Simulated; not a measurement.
Start of a relaxation of (BeTe)6/(ZnS)6 zinc blende (001) superlattice on Si:

```
CELL_PARAMETERS angstrom
      3.86904     0.00000     0.00000
      0.00000     3.86904     0.00000
      0.00000     0.00000    33.67068
ATOMIC_POSITIONS crystal
  Be 0.00000 0.00000 0.00000
  Te 0.50000 0.00000 0.04299
  Be 0.50000 0.50000 0.08598
  Te 0.00000 0.50000 0.12897
  Be 0.00000 0.00000 0.17197
  Te 0.50000 0.00000 0.21496
  Be 0.50000 0.50000 0.25795
  Te 0.00000 0.50000 0.30094
  Be 0.00000 0.00000 0.34393
  Te 0.50000 0.00000 0.38692
  Be 0.50000 0.50000 0.42991
  Te 0.00000 0.50000 0.47290
  Zn 0.00000 0.00000 0.51457
  S  0.50000 0.00000 0.55491
  Zn 0.50000 0.50000 0.59526
  S  0.00000 0.50000 0.63560
  Zn 0.00000 0.00000 0.67594
  S  0.50000 0.00000 0.71628
  Zn 0.50000 0.50000 0.75662
  S  0.00000 0.50000 0.79697
  Zn 0.00000 0.00000 0.83731
  S  0.50000 0.00000 0.87765
  Zn 0.50000 0.50000 0.91799
  S  0.00000 0.50000 0.95833
```

Method: PBE (plane waves to 420 eV, PAW). No spin–orbit coupling. Its k-point mesh 6×6×1, Fermi–Dirac width 0.01 eV.

Held fixed: cell quantities a, b, angles; free forces relaxed under 0.02 eV/Å.

What does it relax into, and how much energy is released?

The energy falls by 0.626 eV, and the end has space group Pmm2, which the start had and the run cannot lower.

```
CELL_PARAMETERS angstrom
      3.86904     0.00000     0.00000
      0.00000     3.86904     0.00000
      0.00000     0.00000    33.66667
ATOMIC_POSITIONS crystal
  Be 0.00000 0.00000 0.99465
  Te 0.50000 0.00000 0.03813
  Be 0.50000 0.50000 0.08098
  Te 0.00000 0.50000 0.12405
  Be 0.00000 0.00000 0.16711
  Te 0.50000 0.00000 0.21019
  Be 0.50000 0.50000 0.25327
  Te 0.00000 0.50000 0.29636
  Be 0.00000 0.00000 0.33944
  Te 0.50000 0.00000 0.38256
  Be 0.50000 0.50000 0.42580
  Te 0.00000 0.50000 0.46825
  Zn 0.00000 0.00000 0.52006
  S  0.50000 0.00000 0.56018
  Zn 0.50000 0.50000 0.60053
  S  0.00000 0.50000 0.64069
  Zn 0.00000 0.00000 0.68087
  S  0.50000 0.00000 0.72106
  Zn 0.50000 0.50000 0.76123
  S  0.00000 0.50000 0.80143
  Zn 0.00000 0.00000 0.84161
  S  0.50000 0.00000 0.88182
  Zn 0.50000 0.50000 0.92193
  S  0.00000 0.50000 0.96265
```
